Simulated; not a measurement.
## (Si)3/(Ge)3 zinc blende (110) superlattice on Si

A (110) superlattice of 3 layers of Si and 3 of Ge (both in the zinc blende type), in-plane lattice that of Si; the cell holds Si6Ge6.

All values below come from PBE (plane waves to 420 eV, PAW). No spin–orbit coupling; PBE gaps are too small against experiment. Its k-point mesh 8×6×3, Fermi–Dirac width 0.01 eV.

| Item | Value |
|---|---|
| period | 12.04 Å |
| in-plane lattice vector | 3.869 Å |
| strain of bulk Ge held on this lattice, in plane and along the normal | -5.03 and -5.10 %, then +3.07 % |
| PBE gap of the superlattice over the mesh and listed points off it | under 0.05 eV |

```yaml
crystal:
  lattice:
    - [3.86904, 0.00000, 0.00000]
    - [0.00000, 5.46735, 0.00000]
    - [0.00000, 0.00000, 12.04443]
  atoms:
    - { symbol: Si, position: [0.00000, 0.00264, 0.00066] }
    - { symbol: Si, position: [0.50000, 0.24736, 0.00066] }
    - { symbol: Si, position: [0.50000, 0.50154, 0.15948] }
    - { symbol: Si, position: [0.00000, 0.74846, 0.15948] }
    - { symbol: Si, position: [0.00000, 0.00264, 0.31830] }
    - { symbol: Si, position: [0.50000, 0.24736, 0.31830] }
    - { symbol: Ge, position: [0.50000, 0.49181, 0.48494] }
    - { symbol: Ge, position: [0.00000, 0.75819, 0.48494] }
    - { symbol: Ge, position: [0.00000, 0.99276, 0.65948] }
    - { symbol: Ge, position: [0.50000, 0.25724, 0.65948] }
    - { symbol: Ge, position: [0.50000, 0.49181, 0.83402] }
    - { symbol: Ge, position: [0.00000, 0.75819, 0.83402] }
```
